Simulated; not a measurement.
Reference: CsSnI$_{3}$ (Pm-3m), PBEsol with spin-orbit coupling, rigid bands (plane waves, PAW); axes and stresses refer to this cell.

```
CELL_PARAMETERS angstrom
      6.13481     0.00000     0.00000
      0.00000     6.13481     0.00000
      0.00000     0.00000     6.13481
ATOMIC_POSITIONS crystal
  Cs 0.50000 0.50000 0.50000
  Sn 0.00000 0.00000 0.00000
  I  0.50000 0.00000 0.00000
  I  0.00000 0.50000 0.00000
  I  0.00000 0.00000 0.50000
```

The electron conductivity mass is 0.24 mₑ and the band gap is 0.22 eV. The Seebeck coefficient, n-type 1e19 cm⁻³ is -201 μV/K.

### Question
Change: biaxial stress xx = yy = 2 GPa (compression positive). What happens to electron conductivity mass, band gap, Seebeck coefficient, n-type 1e19 cm⁻³?

### Answer
electron conductivity mass shrinks to 0.135 mₑ; band gap grows to 0.25 eV; Seebeck coefficient, n-type 1e19 cm⁻³ falls in size to -180 μV/K.

### Question
Change: hydrostatic pressure -2 GPa. What happens to electron conductivity mass, band gap, Seebeck coefficient, n-type 1e19 cm⁻³?

### Answer
electron conductivity mass decreases to 0.120 mₑ; band gap increases to 0.32 eV; Seebeck coefficient, n-type 1e19 cm⁻³ drops in size to -95 μV/K.

### Question
Change: hydrostatic pressure 2 GPa. What happens to electron conductivity mass, band gap, Seebeck coefficient, n-type 1e19 cm⁻³?

### Answer
electron conductivity mass shrinks to 0.21 mₑ; band gap increases to 0.31 eV; Seebeck coefficient, n-type 1e19 cm⁻³ goes up in size to -237 μV/K.

Masses are for dilute carriers at 300 K, harmonic means over directions unless an axis is named. Seebeck coefficients are for the stated density at 300 K, with one relaxation time for all states and whether or not that doping can be reached. Stresses and pressures are the targets of the relaxation.  The structure type is held under load, also where the real crystal would transform.

CsSnI3 (Pm-3m): a high-temperature phase held by its symmetry. PBEsol with spin-orbit coupling strongly underestimates its gap. That the gap grows on both expansion and compression points to band edges that are already inverted in the reference cell, an artefact of this level. In the real cubic phase the edges are in normal order and moderate compression narrows the gap, so the masses, Seebeck coefficients and trends here hold for this level only.
